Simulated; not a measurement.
The slab is C(111) 1x1 surface, 12 top atoms, 3 bilayers, bottom bilayer H-capped and fixed, every top atom capped by H; cell 7.5 x 8.7 Å; about 5 Å thick over the host's atoms, 36 atoms held. Level of theory: PBE-D3(BJ) (plane waves to 420 eV, PAW). k mesh 2 x 1 x 1. The slab states were run without spin polarisation. Slab thickness, cell and mesh are as stated and are not converged limits. No zero-point or entropy terms are included. Each state was relaxed from one prepared geometry.

One BDMAS a cell is brought to C(111):H. Relaxed result near the molecule:

| atom | x (Å) | y (Å) | z (Å) |
|---|---|---|---|
| H(14) | -0.001 | -0.006 | 7.817 |
| H(15) | 1.257 | 2.182 | 7.818 |
| C(17) | 1.258 | 6.532 | 6.709 |
| H(30) | -0.001 | 4.349 | 7.817 |
| H(31) | 1.257 | 6.533 | 7.816 |
| H(46) | 2.515 | -0.004 | 7.819 |
| H(47) | -3.774 | 2.177 | 7.819 |
| H(62) | 2.519 | 4.351 | 7.815 |
| H(79) | -1.255 | 2.175 | 7.816 |
| H(94) | -2.516 | 4.353 | 7.819 |
| Si(a0) | 1.511 | 4.263 | 10.708 |
| N(a1) | 1.314 | 5.226 | 12.131 |
| C(a2) | 1.353 | 6.674 | 12.114 |
| H(a3) | 1.219 | 7.046 | 11.088 |
| H(a4) | 0.544 | 7.095 | 12.738 |
| H(a5) | 2.309 | 7.079 | 12.498 |
| C(a6) | 1.403 | 4.642 | 13.455 |
| H(a7) | 0.588 | 5.011 | 14.104 |
| H(a8) | 1.310 | 3.549 | 13.393 |
| H(a9) | 2.361 | 4.879 | 13.957 |
| N(a10) | 0.469 | 2.892 | 10.709 |
| C(a11) | 0.910 | 1.513 | 10.697 |
| H(a12) | 0.450 | 0.949 | 9.865 |
| H(a13) | 1.999 | 1.461 | 10.573 |
| H(a14) | 0.643 | 0.988 | 11.635 |
| C(a15) | -0.968 | 3.052 | 10.845 |
| H(a16) | -1.508 | 2.551 | 10.022 |
| H(a17) | -1.339 | 2.626 | 11.796 |
| H(a18) | -1.240 | 4.115 | 10.828 |
| H(a19) | 2.873 | 3.657 | 10.513 |
| H(a20) | 1.223 | 5.252 | 9.627 |

**Question.** What is the adsorption energy against the free BDMAS and the slab before, and how much of it is dispersion?

**Answer.** -0.50 eV (negative: bound); the D3 term gives -0.53 eV of it. Its closest contacts to the rest of the cell: H(a20)...H(31) 2.22 Å, H(a16)...H(79) 2.25 Å, H(a12)...H(14) 2.30 Å.

Here BDMAS is SiH2(NMe2)2.
